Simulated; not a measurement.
The parent structure is ZnSe in the zinc blende structure (space group F-43m, No. 216; a = 5.6333 Å). Axes: x, y, z lie along the cube axes.

Level of theory: PBEsol, spin-orbit coupling left out.

It is then changed as follows: uniaxial strain ε_zz = −1.00 %, all other strain components held at zero; the atoms relax in the strained cell.

Question: Predict the stress tensor and what it implies for the stiffness.

Answer: Stress of the strained cell less that of the base (GPa, compression positive):
```
   0.55    0.00    0.00
   0.00    0.55    0.00
   0.00    0.00    0.90
```

Then −Δσ_ii/ε with ε = -0.0100 gives relaxed-ion elastic constants: C33 ≈ 90 GPa, C13 ≈ 55 GPa and C23 ≈ 55 GPa.

No phonon test of stability was made.
